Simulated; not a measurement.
NbP: element substitutions

Consider NbP (space group I4_1md, No. 109).

```yaml
crystal:
  lattice:
    - [-1.67354, 1.67354, 5.71338]
    - [1.67354, -1.67354, 5.71338]
    - [1.67354, 1.67354, -5.71338]
  atoms:
    - { symbol: Nb, position: [0.99928, 0.99928, 0.00000] }
    - { symbol: Nb, position: [0.74928, 0.24928, 0.50000] }
    - { symbol: P, position: [0.41672, 0.41672, 0.00000] }
    - { symbol: P, position: [0.16672, 0.66672, 0.50000] }
```

Each row replaces one element on all its sites; cell and atoms are relaxed.

Levels (PAW): PBE (420 eV, scalar-relativistic without spin-orbit coupling); PBEsol (420 eV, scalar-relativistic without spin-orbit coupling).

The base cell above is that of PBE; each level relaxes its own structures.

```csv
case,"shortest interatomic distance, PBE","shortest interatomic distance, PBEsol"
P → Pd,2.834 Å,2.804 Å
P → C,2.239 Å,2.223 Å
P → Ru,2.631 Å,2.600 Å
P → Au,2.898 Å,2.863 Å
```

PBE lies above PBEsol in every row, by 0.016 Å to 0.035 Å. They put the cases in the same order.

Swap products start from the parent's structure and symmetry; they can be hypothetical, and stability was not tested. No spin polarisation for NbPd, NbC, NbRu and NbAu. NbP itself is a known compound that crystallises in this structure type. NbPd, NbRu and NbAu changed shape or symmetry markedly on relaxing and may have left the parent's structure type.
